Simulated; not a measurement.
## SnTe, response to strain

Consider SnTe in the rock salt structure (space group Fm-3m, No. 225; a = 6.370 Å).

Strains are applied to the cell and any free atomic positions relax.

Level of theory: r2SCAN (PAW, scalar-relativistic without spin-orbit coupling).

| isotropic strain (%) | band gap (eV) |
|---|---|
| 0 | 0.13 |
| 0.5 | 0.18 |
| 1 | 0.22 |
| 1.5 | 0.26 |
| 2 | ? |
| 2.5 | 0.34 |
| 3 | 0.38 |

**Question.** Fit E_g = E₀ + Dε (ε in %) to the rows shown and predict the withheld row.

**Answer.** Least squares on the printed values gives E₀ = 0.14 eV, D = 82.1 meV per % of strain (largest residual 0.01 eV); this predicts 0.30 eV, and the run gives 0.30 eV, in agreement.

The sign of D holds for this level without spin-orbit coupling only. Real SnTe has inverted band edges at L, so its gap first shrinks on expansion and reopens after closing. No phonon test of stability was made.
